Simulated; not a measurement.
Gap of wurtzite GaAs, (0001) cell, strained to AlP (GaAs held in this type, which need not be the stable form; held in plane at the lattice of AlP), on one geometry relaxed at PBE.

Methods: r2SCAN (plane waves to 500 eV, PAW); HSE06 (plane waves to 420 eV, PAW). Geometries and values that name no level are of the first. No spin–orbit coupling. Its k-point mesh 9×9×5, Fermi–Dirac width 0.01 eV. HSE06 ran on meshes of its own (6×6×3); its edges and gaps are taken over the mesh and over extra points off it, mostly where PBE has its edges.

```tsv
level	gap (eV)
r2SCAN	…
HSE06	1.14
```

What belongs in the gaps?


- r2SCAN, gap (eV): 0.75
